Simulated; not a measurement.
## KTaO3: response to strain and stress

Take KTaO3 in the cubic perovskite structure (space group Pm-3m, No. 221; a = 3.984 Å) as the base. Axes: x, y, z lie along the cube axes.

Strains are applied to the cell (under uniaxial strain the other cell strains are held at zero) and atomic positions relax only as far as the strained cell's symmetry allows; under biaxial strain the out-of-plane vector relaxes too; under stress the whole cell relaxes.

Computed with PBEsol, no spin-orbit coupling, earlier PAW set.

Candidates:
(a) uniaxial stress, 1 GPa tension along x
(b) biaxial strain −1.77 %, plane normal [111], relaxed out of plane
(c) strain tensor (xx, yy, zz, yz, xz, xy) = (−0.50, +0.93, +0.99, −0.53, −0.07, +0.28) %
(d) uniaxial strain ε_xx = +5.34 %
(e) biaxial strain −0.72 %, plane normal [001], relaxed out of plane

Notes on the quantities. energy relative to the base: free energy F.

Q: Order them by energy relative to the base, highest first.

A: (d) uniaxial strain ε_xx = +5.34 % (+42 meV/atom), (b) biaxial strain −1.77 %, plane normal [111], relaxed out of plane (+9.2 meV/atom), (c) strain tensor (xx, yy, zz, yz, xz, xy) = (−0.50, +0.93, +0.99, −0.53, −0.07, +0.28) % (+4.2 meV/atom), (e) biaxial strain −0.72 %, plane normal [001], relaxed out of plane (+2.1 meV/atom), (a) uniaxial stress, 1 GPa tension along x (+0.1 meV/atom)

All structures keep their inversion centre, so polar off-centring of the ions, which large tension can induce in KTaO3, is excluded; it could lower the energy of (d).
